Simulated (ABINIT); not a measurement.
ABINIT run on BaS2 (C2/c, 6 atoms in the cell): self-consistent single point.

Method: PBEsol, norm-conserving pseudopotentials (PseudoDojo nc-sr-04 PBEsol standard) (plane waves; ABINIT 10.0.3).

```
CELL_PARAMETERS angstrom
      4.64950    -2.36800     0.00000
      4.64950     2.36800     0.00000
     -4.27315     0.00000     7.91292
ATOMIC_POSITIONS crystal
  Ba 0.85540 0.14460 0.25000
  Ba 0.14460 0.85540 0.75000
  S  0.80580 0.51480 0.02060
  S  0.48520 0.19420 0.47940
  S  0.19420 0.48520 0.97940
  S  0.51480 0.80580 0.52060
```

Reference input (self-consistent single point, DFT, PBEsol, plane waves, norm-conserving pseudopotentials (PseudoDojo nc-sr-04 PBEsol standard)): pseudos = [Ba.upf, S.upf]; ecut = 28 Ha; occopt = 3; tsmear = 0.00367493 Ha; ngkpt = 4 4 2; nshiftk = 1; shiftk = 0 0 0; potentials = PseudoDojo nc-sr-04 PBEsol standard; nband = 29; kptopt = 1; nstep = 80; tolvrs = 1e-11. This run's input differs from it in these lines:

```diff
@@ -27,3 +27,3 @@
 nshiftk 1
-shiftk 0 0 0
+shiftk 0 0 0.5
 nstep 80
```

Log, with long lists cut:

```
--- !BeginCycle
solver: {iscf: 7, nstep: 80, nline: 4, wfoptalg: 0, }
tolerances: {tolvrs: 1.00E-11, }
...

     iter   Etot(hartree)      deltaE(h)  residm     vres2
 ETOT  1  -100.34373175785    -1.003E+02 2.376E-02 8.309E+01
 ETOT  2  -100.39734944605    -5.362E-02 5.644E-03 1.009E+01
 ETOT  3  -100.39870121933    -1.352E-03 3.453E-03 2.951E-01
 ETOT  4  -100.39873143949    -3.022E-05 1.216E-03 2.195E-02
 ETOT  5  -100.39873564173    -4.202E-06 5.663E-04 7.649E-03
   [... 5 lines left out ...]
 ETOT 11  -100.39873704465    -1.407E-10 4.633E-05 1.051E-09
 ETOT 12  -100.39873704466    -1.181E-11 3.422E-05 2.969E-09
 ETOT 13  -100.39873704466    -3.567E-12 2.509E-05 1.548E-10
 ETOT 14  -100.39873704466    -4.974E-13 1.834E-05 8.078E-12
 At SCF step   14       vres2   =  8.08E-12 < tolvrs=  1.00E-11 =>converged.

 Cartesian components of stress tensor (hartree/bohr^3)
  sigma(1 1)=  5.14601958E-05  sigma(3 2)=  0.00000000E+00
  sigma(2 2)=  2.71710753E-05  sigma(3 1)=  4.00939761E-06
  sigma(3 3)=  2.45953330E-05  sigma(2 1)=  0.00000000E+00

 ----iterations are completed or convergence reached----

 reduced coordinates (array xred) for    6 atoms
       0.855400003742      0.144600000633      0.250000002186
       0.144600000633      0.855400003742      0.750000002186
       0.805800003526      0.514800002253      0.020600001183
       0.485200002122      0.194200000849      0.479400003189
       0.194200000849      0.485200002122      0.979400003189
       0.514800002253      0.805800003526      0.520600001183
 cartesian forces (eV/Angstrom) at end:
   [... lines left out ...]
 Fermi (or HOMO) energy (hartree) =   0.17522   Average Vxc (hartree)=  -0.33218
 Fermi (or HOMO) energy (eV) =   4.76794   Average Vxc (eV)=  -9.03920
   [... lines left out ...]
total_energy        : -1.00398737044663E+02
total_energy_eV     : -2.73198857278153E+03
band_energy         : -7.63279613436632E+00
...

-Cartesian components of stress tensor (GPa)         [Pressure= -1.0123E+00 GPa]
- sigma(1 1)=  1.51401098E+00  sigma(3 2)=  0.00000000E+00
- sigma(2 2)=  7.99400499E-01  sigma(3 1)=  1.17960530E-01
- sigma(3 3)=  7.23619558E-01  sigma(2 1)=  0.00000000E+00

 Calculation completed.
```

The run converged in 14 iterations. Against the reference run the free energy hardly moves (within 1 meV/atom), the pressure stays at -1.01 GPa, the largest force moves little (0.065 to 0.066 eV/Å) and the gap on the mesh goes from 1.485 to 1.545 eV.

The starting cell comes from a database of published, mostly measured structures (it also holds non-ambient and calculated ones), without a prior relaxation at this level. Another mesh or the band path of this cell gives a smaller gap, so this value is not converged in the mesh.

Cost on one core of a shared machine: roughly 3 min.
